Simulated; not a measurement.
**(Ti,Si)O2: TiO4Si**

A hypothetical 24-atom cell of (Ti,Si)O2 started in the anatase structure (in real titania–silica at ordinary pressure, Si mostly has four O neighbours), site fractions Ti 0.500, Si 0.500, short-range order +0.50 in the first shell of the mixed sites (0 is random, a negative value favours unlike neighbours), space group C2/m at the end, an ordered arrangement that its symmetry holds.

Methods: PBE (plane waves to 420 eV, PAW); HSE06 (plane waves to 420 eV, PAW). Geometries and values that name no level are of the first. Scalar-relativistic, without spin–orbit coupling; the runs are not spin-polarised; PBE gaps are too small against experiment. Its k-point mesh 5×3×3, Fermi–Dirac width 0.01 eV. HSE06 ran on meshes of its own (3×2×2); its edges and gaps are taken over the mesh and over extra points off it, mostly where PBE has its edges.

volume per atom: 10.24 Å³
O–Si bonds: 1.840 Å on average, from 1.786 to 1.908 (24)
O–Ti bonds: 1.930 Å on average, from 1.895 to 1.958 (24)
coordination: every Si and every Ti keeps six O neighbours, as in anatase
PBE gap over the mesh and a search of the zone: 2.57 eV
HSE06 gap (3×2×2 mesh): 4.15 eV

```yaml
crystal:
  lattice:
    - [1.86531, -1.80791, -4.48308]
    - [-7.46133, -0.00003, -0.00002]
    - [0.00003, 7.33177, -0.03663]
  atoms:
    - { symbol: Si, position: [0.00633, 0.50158, 0.00485] }
    - { symbol: Si, position: [0.00633, 0.00158, 0.00485] }
    - { symbol: Ti, position: [0.99834, 0.49959, 0.49832] }
    - { symbol: Ti, position: [0.99834, 0.99959, 0.49832] }
    - { symbol: Si, position: [0.49367, 0.37342, 0.12015] }
    - { symbol: Si, position: [0.49367, 0.87342, 0.12015] }
    - { symbol: Ti, position: [0.50166, 0.37541, 0.62668] }
    - { symbol: Ti, position: [0.50166, 0.87541, 0.62668] }
    - { symbol: O, position: [0.09598, 0.27399, 0.02341] }
    - { symbol: O, position: [0.09598, 0.77399, 0.02341] }
    - { symbol: O, position: [0.07073, 0.26768, 0.52641] }
    - { symbol: O, position: [0.07073, 0.76768, 0.52641] }
    - { symbol: O, position: [0.59336, 0.39834, 0.90798] }
    - { symbol: O, position: [0.59336, 0.89834, 0.90798] }
    - { symbol: O, position: [0.56415, 0.39104, 0.37759] }
    - { symbol: O, position: [0.56415, 0.89104, 0.37759] }
    - { symbol: O, position: [0.42927, 0.10732, 0.59859] }
    - { symbol: O, position: [0.42927, 0.60732, 0.59859] }
    - { symbol: O, position: [0.40402, 0.10101, 0.10159] }
    - { symbol: O, position: [0.40402, 0.60101, 0.10159] }
    - { symbol: O, position: [0.90664, 0.47666, 0.21702] }
    - { symbol: O, position: [0.90664, 0.97666, 0.21702] }
    - { symbol: O, position: [0.93585, 0.48396, 0.74741] }
    - { symbol: O, position: [0.93585, 0.98396, 0.74741] }
```
